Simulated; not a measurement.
Starting structure for the (0001) surface of hexagonal WC in its 1x1 cell (cut with top plane W, bottom plane C), outermost plane spacing 1.42 Å in the ideal cut.

```yaml
crystal:
  lattice:
    - [2.92206, 0.00000, 0.00000]
    - [-1.46103, 2.53057, 0.00000]
    - [0.00000, 0.00000, 43.50000]
  atoms:
    - { symbol: C, position: [0.66667, 0.33333, 0.18915] }
    - { symbol: W, position: [0.00000, 0.00000, 0.22187] }
    - { symbol: C, position: [0.66667, 0.33333, 0.25459] }
    - { symbol: W, position: [0.00000, 0.00000, 0.28731] }
    - { symbol: C, position: [0.66667, 0.33333, 0.32003] }
    - { symbol: W, position: [0.00000, 0.00000, 0.35276] }
    - { symbol: C, position: [0.66667, 0.33333, 0.38548] }
    - { symbol: W, position: [0.00000, 0.00000, 0.41820] }
    - { symbol: C, position: [0.66667, 0.33333, 0.45092] }
    - { symbol: W, position: [0.00000, 0.00000, 0.48364] }
    - { symbol: C, position: [0.66667, 0.33333, 0.51636] }
    - { symbol: W, position: [0.00000, 0.00000, 0.54908] }
    - { symbol: C, position: [0.66667, 0.33333, 0.58180] }
    - { symbol: W, position: [0.00000, 0.00000, 0.61452] }
    - { symbol: C, position: [0.66667, 0.33333, 0.64724] }
    - { symbol: W, position: [0.00000, 0.00000, 0.67997] }
    - { symbol: C, position: [0.66667, 0.33333, 0.71269] }
    - { symbol: W, position: [0.00000, 0.00000, 0.74541] }
    - { symbol: C, position: [0.66667, 0.33333, 0.77813] }
    - { symbol: W, position: [0.00000, 0.00000, 0.81085] }
```

Level of theory: PBE (plane waves to 420 eV, PAW).

Slab: 20 atoms, C10W10, 27.0 Å thick at the start; k 15x15x1, smearing 0.1 eV, dipole-corrected; all atoms relaxed; start symmetry kept, larger cells not searched; no spin, no spin-orbit, no U.

**Question.** Which atoms move most when this structure relaxes, how far, and what energy is gained?

**Answer.** the energy falls by 1.00 eV. Moves over a fifth of the largest (Å, atoms counted from 1):

| atom | Δx | Δy | Δz |
|---|---|---|---|
| C1 | 0.00 | 0.00 | 0.26 |
| W2 | 0.00 | 0.00 | -0.07 |
| W20 | 0.00 | 0.00 | -0.06 |

Path of the relaxation:

| step | E − E_final (eV) | largest force component (eV/Å) |
|---|---|---|
| 1 | 0.995 | 5.330 |
| 2 | 0.032 | 0.630 |
| 3 | 0.025 | 0.409 |
| 5 | 0.001 | 0.084 |
| 6 | 0.000 | 0.007 |
| 7 | 0.000 | 0.007 |
